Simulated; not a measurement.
```
CELL_PARAMETERS angstrom
      4.04757     0.00000     0.00000
     -2.02379     3.50530     0.00000
      0.00000     0.00000    19.86867
ATOMIC_POSITIONS crystal
  Al 0.00000 0.00000 0.00001
  As 0.00000 0.00000 0.12524
  Al 0.66667 0.33333 0.16682
  As 0.66667 0.33333 0.29162
  Al 0.33333 0.66667 0.33325
  As 0.33333 0.66667 0.45805
  Al 0.00000 0.00000 0.50001
  As 0.00000 0.00000 0.62524
  Al 0.33333 0.66667 0.66682
  As 0.33333 0.66667 0.79162
  Al 0.66667 0.33333 0.83325
  As 0.66667 0.33333 0.95805
```

Methods: PBE (plane waves to 420 eV, PAW); HSE06 (plane waves to 420 eV, PAW). Geometries and values that name no level are of the first. Spin–orbit coupling is left out; PBE gaps are too small against experiment. Its k-point mesh 9×9×2, Fermi–Dirac width 0.01 eV. HSE06 ran on meshes of its own (6×6×1); its edges and gaps are taken over the mesh and over extra points off it, mostly where PBE has its edges.

Problem. Which polytype is this, and how does it compare with the cubic form?

Solution. AlAs 6H (hcchcc), stacking ACBABC, hexagonality 33 %, space group P6_3mc (a stacking that need not occur in nature); +1.5 meV/atom against 3C, layer spacing over a = 0.8181 (ideal 0.8165), HSE06 gap 2.33 eV.
